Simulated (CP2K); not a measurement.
Input and output of a self-consistent single point for Hf2Al3Au (P1, 6 atoms in the cell) (CP2K).

Computed with CP2K with LDA (Pade form), GPW, DZVP-MOLOPT-SR-GTH basis, GTH-PADE potentials (GTH_POTENTIALS).

The change in words: lattice scaled by 0.98. Reference geometry:
```yaml
crystal:
  lattice:
    - [5.23007, 0.00000, 0.00000]
    - [2.55048, 4.56604, 0.00000]
    - [2.55048, 1.49676, 4.31375]
  atoms:
    - { symbol: Hf, position: [0.36168, 0.37738, 0.38965] }
    - { symbol: Hf, position: [0.62696, 0.60309, 0.61763] }
    - { symbol: Al, position: [0.50284, 0.00654, 0.00027] }
    - { symbol: Al, position: [0.01356, 0.50466, 0.99088] }
    - { symbol: Al, position: [0.99468, 0.01992, 0.48797] }
    - { symbol: Au, position: [0.00030, 0.98841, 0.01359] }
```

Reference input (self-consistent single point, DFT LDA (Pade form), GPW, DZVP-MOLOPT-SR-GTH basis, GTH-PADE potentials (GTH_POTENTIALS)): CUTOFF = 500 Ry; REL_CUTOFF = 40 Ry; SMEAR/METHOD = FERMI_DIRAC; ELECTRONIC_TEMPERATURE = 1160.45 K; KPOINTS/SCHEME = MONKHORST-PACK 4 4 4; GAMMA_CENTERED = T; XC_FUNCTIONAL = PADE; Hf/BASIS_SET = DZVP-MOLOPT-SR-GTH-q12; Hf/POTENTIAL = GTH-PADE-q12; Al/BASIS_SET = DZVP-MOLOPT-SR-GTH-q3; Al/POTENTIAL = GTH-PADE-q3; Au/BASIS_SET = DZVP-MOLOPT-SR-GTH-q11. This run's input differs from it in these lines:

```diff
@@ -64,4 +64,4 @@
     &CELL
-      ABC 5.23007400 5.23007434 5.23007389
-      ALPHA_BETA_GAMMA 60.81335479 60.81335300 60.81335575
+      ABC 5.12547300 5.12547337 5.12547275
+      ALPHA_BETA_GAMMA 60.81335499 60.81334795 60.81336462
       PERIODIC XYZ
```

Log, with long lists cut:

```
 SCF WAVEFUNCTION OPTIMIZATION

  Step     Update method      Time    Convergence         Total energy    Change
     1 NoMix/Diag. 0.30E+00      -     2.47383578      -139.9059261399 -1.40E+02
     2 Broy./Diag. 0.30E+00      -     0.12800993      -140.5388240569 -6.33E-01
     3 Broy./Diag. 0.30E+00      -     0.16107871      -139.5613723126  9.77E-01
     4 Broy./Diag. 0.30E+00      -     0.13549458      -138.9948958110  5.66E-01
     5 Broy./Diag. 0.30E+00      -     0.03331077      -138.8464916357  1.48E-01
     6 Broy./Diag. 0.30E+00      -     0.01695170      -138.9918494424 -1.45E-01
   [... 4 lines left out ...]
    11 Broy./Diag. 0.30E+00      -     0.00009693      -138.9375089172 -2.90E-04
    12 Broy./Diag. 0.30E+00      -     0.00000725      -138.9371939792  3.15E-04
    13 Broy./Diag. 0.30E+00      -     0.00001142      -138.9371436666  5.03E-05
    14 Broy./Diag. 0.30E+00      -     0.00000093      -138.9370532970  9.04E-05
  *** SCF run converged in    14 steps ***

  Overlap energy of the core charge distribution:               0.00000000413228
  Self energy of the core charge distribution:               -219.85634764207239
  Core Hamiltonian energy:                                     53.69279183494270
  Hartree energy:                                              47.14163191905565
  Exchange-correlation energy:                                -19.91031209195983
  Electronic entropic energy:                                  -0.00481732086787
  Fermi energy:                                                 0.37129615729019

  Total energy:                                              -138.93705329699310
  Total energy (extrapolated to T->0):                       -138.93464463655917

   [... lines left out ...]

 STRESS| Analytical stress tensor [bar]
 STRESS|                        x                   y                   z
 STRESS|      x       -3.60907414677E+04   1.18850117549E+04   6.10867435384E+03
 STRESS|      y        1.18850117549E+04  -3.87987883272E+04   2.25547247562E+03
 STRESS|      z        6.10867435384E+03   2.25547247562E+03  -4.44600034623E+04
 STRESS| 1/3 Trace                                            -3.97831777524E+04
```

The run converged in 14 iterations. Against the reference run the free energy drops by 51.4 meV/atom, the pressure goes from -11.89 to -3.98 GPa and the largest force goes from 0.670 to 0.861 eV/Å.

The starting cell comes from a database of computed structures (which also holds hypothetical and non-ambient phases and stackings), without a prior relaxation at this level. Its atoms were displaced at random from the sites of space group no. 166. For this run, on top of that: lattice scaled by 0.98. Values carry the incompleteness of an atom-centred basis. With a pressure of about -4 GPa the cell is away from its equilibrium volume at this level.

Cost on one core of a shared machine: roughly 3 min.
